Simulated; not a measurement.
Consider a 64-atom cell of Ga(As,Sb) started in the zinc blende structure, site fractions As 0.500, Sb 0.500, short-range order 0.00 among the nearest mixed sites of the first mixed sublattice (0 is random, a negative value favours unlike neighbours), space group P1 at the end. Its relaxed structure:

```
CELL_PARAMETERS angstrom
     11.96235    -0.00102     0.00044
     -0.00102    11.96435    -0.00039
      0.00044    -0.00039    11.96164
ATOMIC_POSITIONS crystal
  Ga 0.49254 0.99356 0.99270
  Ga 0.74129 0.25761 0.99100
  Ga 0.74835 0.00002 0.25046
  Ga 0.00539 0.00564 0.00250
  Ga 0.24696 0.24523 0.99054
  Ga 0.50375 0.50520 0.99024
  Ga 0.73676 0.75127 0.99658
  Ga 0.25190 0.99820 0.23797
  Ga 0.49906 0.24962 0.24943
  Ga 0.74261 0.50813 0.24353
  Ga 0.49936 0.99888 0.51350
  Ga 0.74976 0.25053 0.51398
  Ga 0.74316 0.99379 0.74787
  Ga 0.01575 0.50116 0.99873
  Ga 0.25682 0.74253 0.00303
  Ga 0.00823 0.24412 0.24485
  Ga 0.25055 0.51236 0.25101
  Ga 0.49274 0.74520 0.24539
  Ga 0.99584 0.99310 0.50774
  Ga 0.25690 0.25760 0.50710
  Ga 0.48660 0.50216 0.50082
  Ga 0.75514 0.75482 0.50634
  Ga 0.26270 0.99993 0.75007
  Ga 0.49885 0.25035 0.75179
  Ga 0.74810 0.48772 0.75022
  Ga 0.00835 0.74064 0.24188
  Ga 0.99883 0.49893 0.51285
  Ga 0.25680 0.74547 0.50652
  Ga 0.00158 0.26263 0.75173
  Ga 0.25164 0.50120 0.75247
  Ga 0.49309 0.75354 0.75686
  Ga 0.00093 0.74975 0.74018
  Sb 0.62135 0.12321 0.11892
  Sb 0.87688 0.37708 0.12104
  Sb 0.87544 0.12516 0.37897
  As 0.12989 0.12473 0.11989
  Sb 0.37342 0.37854 0.12012
  As 0.61817 0.62730 0.11977
  Sb 0.87511 0.87261 0.12291
  Sb 0.37466 0.12289 0.37757
  Sb 0.62274 0.37723 0.37872
  Sb 0.87688 0.62487 0.37643
  As 0.62279 0.12466 0.63151
  As 0.87501 0.37481 0.63009
  Sb 0.87320 0.12744 0.87177
  As 0.13250 0.62432 0.12210
  As 0.37468 0.87073 0.12043
  Sb 0.12697 0.37876 0.37719
  As 0.37286 0.62743 0.37558
  Sb 0.62112 0.87312 0.37732
  Sb 0.12735 0.12689 0.62885
  As 0.37525 0.37782 0.63086
  Sb 0.62167 0.62491 0.62854
  As 0.87300 0.87455 0.62829
  As 0.37680 0.12444 0.87269
  As 0.62019 0.37582 0.87063
  Sb 0.87487 0.62262 0.87359
  Sb 0.12804 0.87130 0.37456
  As 0.12853 0.62324 0.62720
  As 0.37704 0.87269 0.62970
  As 0.12969 0.37710 0.87295
  As 0.37514 0.62509 0.87460
  As 0.61800 0.87457 0.87281
  Sb 0.13041 0.87316 0.87450
```

The mixing enthalpy is taken against the end members in the zinc blende type, relaxed in the same cell and mesh.

Computed with PBE (plane waves to 420 eV, PAW). Spin–orbit coupling is left out; with elements this heavy it can move edges by tenths of an eV. Its k-point mesh 2×2×2 shifted by 0.5, 0.5, 0.5, Fermi–Dirac width 0.01 eV.

| end member | weight | volume per atom (Å³) | PBE gap (eV) |
|---|---|---|---|
| GaAs | 0.500 | 23.76 | 0.14 |
| GaSb | 0.500 | 29.88 | 0.00 |

Q: Predict the alloy's mixing enthalpy and PBE gap.

A: 
* **mixing enthalpy per site of the mixed sublattice**: 49 meV
* **PBE gap over the mesh and listed points off it**: closed or nearly so
